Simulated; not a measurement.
Consider InSb in the zinc blende structure (space group F-43m, No. 216; a = 6.556 Å).

Calculations: unnamed code, r2SCAN, PAW, cutoff 500 eV, without spin-orbit coupling.

For the base:

| Item | Result |
|---|---|
| Valley order | Γ 0.02 eV; L along ⟨111⟩ 0.77 eV; a point along ⟨100⟩, about 0.8 Å⁻¹ from Γ 1.48 eV |
| Lattice parameter a | 6.556 Å |

It is then changed as follows: a hydrostatic pressure of 5 GPa.

Problem. How does this affect the valley order?

Solution. The valley order (the lowest conduction-band minima on the path, energy above the VBM, named in the base's zone) goes from Γ 0.02 eV; L along ⟨111⟩ 0.77 eV; a point along ⟨100⟩, about 0.8 Å⁻¹ from Γ 1.48 eV to Γ 0.59 eV; L along ⟨111⟩ 0.96 eV; a point along ⟨100⟩, about 0.8 Å⁻¹ from Γ 1.37 eV.

Problem. Estimate the effect on the lattice parameter a.

Solution. The lattice parameter a drops by 0.198 Å, from 6.556 Å to 6.358 Å.

Problem. What is the electron mass at the conduction-band minimum under this pressure?

Solution. The electron mass is 0.034 mₑ (at Γ).

Spin-orbit coupling, missing from the scalar runs, can matter with Sb. The levels and masses belong to the bands next to the band gap. Load acts through the strain it causes; cell and atoms are relaxed under it. Masses are band curvatures over ±0.01 Å⁻¹ around the edge. Stability against distortions was not tested. Tetrahedral semiconductors of this kind turn to denser phases somewhere between about 1 and 50 GPa; those were not computed. Real InSb leaves the zinc blende structure below 5 GPa, so the compressed cell here is hypothetical. All final runs are without spin polarisation.
